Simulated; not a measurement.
Consider the following.

```xyz
3
Lattice="3.6598 0.0000 0.0000 -1.8299 3.1695 0.0000 0.0000 0.0000 5.8541" Properties=species:S:1:pos:R:3 pbc="T T T"
Hf     0.0000     0.0000     0.0000
S      0.0000     2.1130     1.4354
S      1.8299     1.0565     4.4188
```

No spin polarisation.

Computed with PBE-D3(BJ), PAW, 420 eV (no SOC). k-mesh 11×11×6 (Γ-centred); smearing 0.05 eV (Fermi–Dirac).

Task: Predict the smallest direct gap and band gap.

Result: 
```json
{
  "smallest_direct_gap": "1.87 eV",
  "band_gap": "1.04 eV"
}
```

Spin-orbit coupling, missing from the scalar runs, can matter with Hf. The cells carry an imposed strain or load. Whether these cells are dynamically stable was not tested. The cell was made from HfS₂ in the CdI2 type structure (space group P-3m1, No. 164; layered, stacked along the Cartesian z axis) by this change: isotropic strain +1.50 %.
